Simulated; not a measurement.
Take a 16-atom supercell of Re in the hcp (Mg type) structure (space group P6_3/mmc, No. 194; a = 2.7508 Å, c = 4.4414 Å) at its relaxed geometry as the base.

Calculations: DFT with PBEsol, PAW potentials and a 420 eV plane-wave cutoff, no SOC.

Base values:

- Pressure = 0.1 GPa

The change: one H atom is added in an open site, starting 1.94 Å from the nearest host atom, atoms relaxed at fixed cell, starting from a slightly rattled geometry.

Task: What does the calculation give for the final site of the added atom, pressure and largest displacement of a host atom from its site in the perfect cell after the change?

Result: The final site of the added atom amounts to 6 Re at 1.98 Å (octahedral); the pressure grows by 3.2 GPa to 3.3 GPa; the largest displacement of a host atom from its site in the perfect cell comes out as 0.05 Å.

In so small a cell the defect repeats every few ångströms: this is an ordered compound, not a dilute defect. The final runs are not spin-polarised. The defect cell is not spin-polarised.
